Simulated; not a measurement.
Results of PBE (plane waves, PAW) for GaSe (P-6m2, No. 187).

Numerical settings: plane-wave cutoff 520 eV, 12×12×2 k mesh (along the axes of the cell as run), Fermi–Dirac smearing 0.01 eV, scalar-relativistic PAW data made under PBE.

Computed at the level's own relaxed cell.

What does this level give for the lattice parameter a and c axis length?


* **lattice parameter a**: 3.815 Å
* **c axis length**: 18.146 Å

Note: the cell is over a tenth larger than the published one (another phase or state, or a fault of the published cell, is possible); the cell has widely spaced layers and the level no dispersion term, so their spacing and the moduli can rest on weak binding.

Computed values are for the static lattice.

Computing time: roughly 7 core-minutes.

The program is an electronic-structure code.
